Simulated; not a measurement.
One hop of interstitial Cu in corundum, charge +1 (Cu moves farthest, from the lowest site run), by climbing-image NEB in supercells of different size, which grow along a and b only. The bands were run at the Γ point, and the barriers are from single points on the same 2×2×2 division in both cells. Computed with PBE, PAW (plane waves to 420 eV). Static nuclei, no finite-size correction. Saddle orders were checked for a part of the study's bands only and are not shown. Charge states are imposed.

| Cell and mesh | Hop (Å) | Neighbours at the saddle | Barrier (eV) |
|---|---|---|---|
| 120 sites, 2×2×2 shifted along c, single points at the band's geometries | 3.52 | Al at 2.09, Al at 2.21; O at 1.79, O at 1.86, O at 1.92, O at 2.19 Å | 2.32 |
| 270 sites, 2×2×2 shifted along c, single points at the band's geometries | 3.53 | Al at 2.09, Al at 2.20; O at 1.78, O at 1.87, O at 1.92, O at 2.18 Å | (withheld) |

Q: Some entries are withheld; supply them.

A: 
- 270 sites, 2×2×2 shifted along c, single points at the band's geometries, Barrier (eV): 2.27

From the smallest to the largest cell the barrier changes by -0.05 eV.
